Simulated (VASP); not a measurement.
HfN: transverse stress against strain

HfN (rock salt, Fm-3m, 11.653 Å³/atom and stress up to 0.09 GPa in the relaxed cell, cube axes along x, y and z) under an equal strain ε along x and y, with z held. PBE in VASP (plane waves, PAW), 600 eV, 18×18×18 Γ-centred mesh, Methfessel-Paxton smearing 0.10 eV; ions are relaxed, or left where forces stay under 0.02 eV/Å, within the symmetry of each cell. Stress is positive for a compressed cell.

Here s stands for strain and y for stress zz.

| strain (%) | stress zz (GPa) |
|---|---|
| -1.50 | 3.56 |
| -1.00 | 2.29 |
| -0.50 | 1.08 |
| 0.00 | -0.09 |
| 0.50 | -1.25 |
| 1.00 | -2.42 |
| 1.50 | -3.60 |
| 3.00 | ? |

The 7 complete rows are fitted with a straight line, y against s. Means: s 0, y -0.061. About the means, the sum of products is -16.615 and the sum of squares of s is 7.0000; the slope is their ratio. Least squares gives y = -0.061 - 2.3736·s. Residuals (row less fit): 0.061, -0.023, -0.046, -0.029, -0.002, 0.015, 0.021; standard error 0.039 (degrees of freedom: 5). The slope gives the elastic constant 2C12 = about 240 GPa.

Problem. What does the fit predict for y at s = 3.00, and how far is the calculated value from it?

Solution. y = -0.061 - 2.3736 × 3.0 = -7.182 GPa. The calculation gives -6.78 GPa, 0.402 GPa above the prediction (3.9 % of the range of y in the table). The row lies outside the fitted rows, so this is an extrapolation. From the scatter of the fitted rows alone, a prediction at this place has a standard error of 0.062 GPa, so the miss is 6.5 times that.

A polynomial of degree 2 through the 12 other runs of the series gives -6.93 there. In a metal these values are sensitive to mesh and smearing; energies are taken to zero smearing, stresses follow the free energy. For HfN: the electron count is odd and the run is not spin-polarised, which forces a metal. Rows are the converged runs of the series near zero and its far end, less any whose ions stayed unrelaxed beside relaxed ones; series whose fitted rows scatter by over a few per cent of the range, as at a crossing or softening among them, aren't shown in this form. Most that stay on the fit to the last digits aren't either.
